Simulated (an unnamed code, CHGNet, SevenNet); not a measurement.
## 1T (CdI2-type) MgCl2: equilibrium lattice constant a by level of theory

No measured value is used here.

```csv
level (code),value (Å)
CHGNet 0.3.0,3.711
SevenNet-0,3.682
SevenNet-l3i5,3.680
LDA (unnamed code),3.565
PBE (unnamed code),3.675
PBEsol (unnamed code),3.620
PBE-D3(BJ) (unnamed code),3.623
PBE-D4 (unnamed code),3.632
```

SevenNet-0, SevenNet-l3i5: the structure is the same layered one, but with c at 7.35 and 6.69 Å, against 6.79 Å in PBE and 5.86 Å in PBE-D3(BJ). SevenNet-0: the cell moved over 20 % in volume from its start. LDA: LDA has no dispersion term either, though it tends to give short spacings of layers, chains or molecules. PBE, PBEsol: the cell comes from a level without a dispersion term, which matters for the spacing of layers, chains or molecules. The unnamed code's density-functional and Hartree–Fock values are scalar-relativistic unless marked +SOC, with PAW data made under PBE.

Machine-learned potentials (CHGNet 0.3.0, SevenNet-0, SevenNet-l3i5) are trained on DFT data: a solid inside that data is no test of them.

The unnamed code is a program for electronic structure.
